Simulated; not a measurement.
The structure below was relaxed with PBE-D3(BJ)/PAW, scalar-relativistic without spin-orbit coupling.

```yaml
crystal:
  lattice:
    - [7.49754, 0.00000, 0.00000]
    - [0.00000, 4.33148, 0.00000]
    - [-2.48959, 0.00000, 10.03481]
  atoms:
    - { symbol: Sb, position: [0.15332, 0.75000, 0.20497] }
    - { symbol: Bi, position: [0.64652, 0.25000, 0.19285] }
    - { symbol: Bi, position: [0.35348, 0.75000, 0.80715] }
    - { symbol: Sb, position: [0.84668, 0.25000, 0.79503] }
    - { symbol: Te, position: [0.75749, 0.75000, 0.99641] }
    - { symbol: Te, position: [0.24251, 0.25000, 0.00359] }
    - { symbol: Te, position: [0.95472, 0.75000, 0.62839] }
    - { symbol: Te, position: [0.46518, 0.25000, 0.63023] }
    - { symbol: Te, position: [0.53482, 0.75000, 0.36977] }
    - { symbol: Te, position: [0.04528, 0.25000, 0.37161] }
```

Q: Find the space group and the Wyckoff positions.

A: Space group P2₁/m (No. 11); a = 7.4975 Å, b = 4.3315 Å, c = 10.3390 Å, α = γ = 90.00°, β = 103.93°

```
atom  site  symmetry       x       y       z
----  ----  --------  ------  ------  ------
Sb      2e         m  0.1533  0.7500  0.2050
Bi      2e         m  0.6465  0.2500  0.1929
Te      2e         m  0.2425  0.2500  0.0036
Te      2e         m  0.0453  0.2500  0.3716
Te      2e         m  0.4652  0.2500  0.6302
```

Q: Describe the coordination.

A: The crystal has 10 atoms in its conventional cell. Conventional cell: a = 7.4975 Å, b = 4.3315 Å, c = 10.3390 Å, α = 90.00°, β = 103.93°, γ = 90.00°. Sb is surrounded by 3 Te at 2.956–2.998 Å and 3 Te at 3.185–3.221 Å (octahedral). Bi is coordinated by 6 Te at 3.078–3.213 Å (octahedral). Te1 sees 3 Sb at 3.185–3.221 Å and 3 Bi at 3.186–3.213 Å (octahedral). Te2 is coordinated by 2 Sb at 2.998 Å and 1 Bi at 3.113 Å (trigonal pyramidal). Te3 sees 1 Sb at 2.956 Å and 2 Bi at 3.078 Å (trigonal pyramidal). (Neighbours: up to the widest gap in distance over summed covalent radii, below 1.35, at either atom; cation-cation and far metal-metal contacts left out.)

These are small ordered cells, not random alloys; other orderings at the same x differ. With Bi, Sb and Te present, leaving out spin-orbit coupling can change the band edges. No phonon test of stability was made. The cell was made from Bi2Te3 by this change: x(Sb) = 0.5, 10 atoms, P2_1/m.
